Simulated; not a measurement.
## Element substitutions in CrCuO2

Consider CrCuO2 (space group R-3m, No. 166; run as a ferromagnet, though the real compound orders antiferromagnetically).

```
CrCuO2
1.0
    1.48189     0.85557     5.64014
   -1.48189     0.85557     5.64014
    0.00000    -1.71114     5.64014
Cu Cr O
1 1 2
Direct
  0.00000   0.00000   0.00000
  0.50000   0.50000   0.50000
  0.10812   0.10812   0.10812
  0.89188   0.89188   0.89188
```

Each row replaces one element on all its sites; cell and atoms are relaxed.

Calculations: DFT with PBEsol, PAW potentials and a 420 eV plane-wave cutoff, without spin-orbit coupling.

| variant | band gap | shortest interatomic distance |
|---|---|---|
| base | 0.92 eV | 1.829 Å |
| Cr → W | zero | 1.866 Å |
| Cr → Mo | zero | 1.851 Å |
| Cu → Au | 0.46 eV | 1.979 Å (Cr–O; Au–O is 2.073 Å, while the other rows give Cu–O) |

Spin-orbit coupling, missing from the scalar runs, can matter with Au. No phonon test of stability was made. As relaxed here, CuWO2 and CuMoO2 are hypothetical phases, not in the database extracts checked. For CrAuO2 in this form, whether it has been made was not checked. No Hubbard U is applied and the magnetic state is the run's own (CuWO2 not spin-polarised; CrCuO2 ferromagnetic; CuMoO2 not spin-polarised; CrAuO2 ferromagnetic); antiferromagnetic orders, which need larger cells, were not tried and can change the gap. Where the two band edges lie in opposite spin channels, the gap is a spin-flip gap. Spin-polarised in the final run: base and CrAuO2; the other runs are not. CuWO2 and CuMoO2 have an odd electron count per cell, so without spin polarisation their gap is zero by construction; these zeros don't show that the compounds are metals, and a magnetic state could change both gap and structure. CuWO2 and CuMoO2 stretched markedly along the c axis on relaxing but kept the space group R-3m.
